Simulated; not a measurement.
Here is the system:

```
TlBr
1.0
    3.86097     0.05935     0.05935
    0.05935     3.86097     0.05935
    0.05935     0.05935     3.86097
Tl Br
1 1
Direct
  0.00000   0.00000   0.00000
  0.50000   0.50000   0.50000
```

Level of theory: PBEsol+D3BJ with spin-orbit coupling, rigid bands (plane waves, PAW). Condition of this run: uniaxial stress along [111] of -1 GPa (compression positive) (the target of the relaxation). Geometry: cell and atoms relaxed with PBEsol+d3bj, then loaded as said.

Q: Predict the hole conductivity mass (n e² τ/σ) at 300 K, as the mean of the three principal masses. Is it heavier along [111] or across it?

A: 0.32 mₑ on average; the holes are heavier along [111] than across it.

Q: Predict the electron conductivity mass (n e² τ/σ) at 300 K, by direction if it differs.

A: 0.28 mₑ.

Q: And the band gap?

A: 0.67 eV at this level; semilocal functionals usually fall short of the measured gap.

Rigid bands, one relaxation time for all states, no polarons. Geometry: cell and atoms relaxed with PBEsol+D3(BJ).
